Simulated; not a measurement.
Here is the system:

A slab with vacuum along the third vector:

```
CELL_PARAMETERS angstrom
      5.08305     0.00000     0.00000
      0.00000     7.09880     0.00000
      0.00000     0.00000    28.00000
ATOMIC_POSITIONS crystal
  O  0.19521 0.78170 0.29233
  Si 0.78713 0.20318 0.32468
  O  0.08610 0.15581 0.31921
  O  0.56921 0.06388 0.30746
  Si 0.27866 0.95520 0.32110
  O  0.71342 0.39690 0.34925
  O  0.30595 0.93199 0.38079
  Si 0.72213 0.50430 0.40188
  O  0.42937 0.58088 0.41256
  O  0.93062 0.67565 0.40158
  Si 0.22271 0.75660 0.41464
  O  0.80323 0.33965 0.43941
  O  0.21143 0.83161 0.46983
  Si 0.79184 0.25218 0.49324
  O  0.08169 0.17036 0.50605
  O  0.58169 0.07964 0.49395
  Si 0.29184 0.99782 0.50676
  O  0.71143 0.41839 0.53017
  O  0.30323 0.91035 0.56059
  Si 0.72271 0.49340 0.58536
  O  0.43062 0.57435 0.59842
  O  0.92937 0.66912 0.58744
  Si 0.22213 0.74570 0.59812
  O  0.80594 0.31801 0.61921
  O  0.21342 0.85310 0.65075
  Si 0.77866 0.29480 0.67890
  O  0.06922 0.18612 0.69254
  O  0.58610 0.09419 0.68079
  Si 0.28713 0.04682 0.67532
  O  0.69521 0.46830 0.70767
```

Set-up: 30 atoms, O20Si10, 11.8 Å thick at the start; mesh 3x2x1; 0.025 eV smearing; dipole correction on; single point; on the structure that PBE left under its start's symmetry; no spin, no spin-orbit, no U.

### Question
Estimate the electron affinity (the ionisation potential less the bulk band gap) that the program with HSE06, at the PBE geometry returns for this input.

### Answer
3.15 eV

### Question
What ionisation potential (bulk valence edge below the top vacuum level) does HSE06, at the PBE geometry give?

### Answer
10.44 eV

### Question
What surface energy (mean of both faces) does HSE06, at the PBE geometry give?

### Answer
2.09 J/m^2
